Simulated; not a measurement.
## ZnTe/CdSe zinc blende (001) superlattice Cd5Zn7Se6Te6 on InP, with like interfaces (CdSe held in this type, which need not be the stable form)

A (001) superlattice of 6 double layers of ZnTe and 6 of CdSe (both in the zinc blende type), in-plane lattice that of InP; the first cation plane of CdSe is replaced by that of ZnTe, so both interfaces are alike; the cell holds Zn7Te6Se6Cd5 (CdSe held in this type, which need not be the stable form). Offsets are the edge of CdSe less that of ZnTe.

These are PBE (plane waves to 420 eV, PAW) values and carry that method's errors. No spin–orbit coupling; with elements this heavy it can move edges by tenths of an eV. Its k-point mesh 6×6×1, Fermi–Dirac width 0.01 eV.

The period is 38.23 Å, the in-plane lattice vector is 4.215 Å and the strain of bulk ZnTe held on this lattice, in plane and along the normal comes out as -3.55 %, then +3.65 %. The strain of bulk CdSe held on this lattice, in plane and along the normal comes out as -3.80 %, then +5.07 %. The PBE gap of the superlattice over the mesh and listed points off it is 0.38 eV and the valence offset, CdSe less ZnTe (PBE) is -0.57 eV. The conduction offset, CdSe less ZnTe (PBE) is -1.25 eV. The alignment (PBE) comes out as type III (broken gap).

```xyz
24
Lattice="4.2147 0.0000 0.0000 0.0000 4.2147 0.0000 0.0000 0.0000 38.2279" Properties=species:S:1:pos:R:3 pbc="T T T"
Zn     0.0000     0.0000    -0.0758
Te     2.1074     0.0000     1.5232
Zn     2.1074     2.1074     3.1192
Te     0.0000     2.1074     4.7204
Zn     0.0000     0.0000     6.3206
Te     2.1074     0.0000     7.9214
Zn     2.1074     2.1074     9.5218
Te     0.0000     2.1074    11.1223
Zn     0.0000     0.0000    12.7231
Te     2.1074     0.0000    14.3232
Zn     2.1074     2.1074    15.9245
Te     0.0000     2.1074    17.5204
Zn     0.0000     0.0000    19.1195
Se     2.1074     0.0000    20.4865
Cd     2.1074     2.1074    22.1274
Se     0.0000     2.1074    23.7537
Cd     0.0000     0.0000    25.3818
Se     2.1074     0.0000    27.0086
Cd     2.1074     2.1074    28.6358
Se     0.0000     2.1074    30.2630
Cd     0.0000     0.0000    31.8898
Se     2.1074     0.0000    33.5179
Cd     2.1074     2.1074    35.1442
Se     0.0000     2.1074    36.7850
```
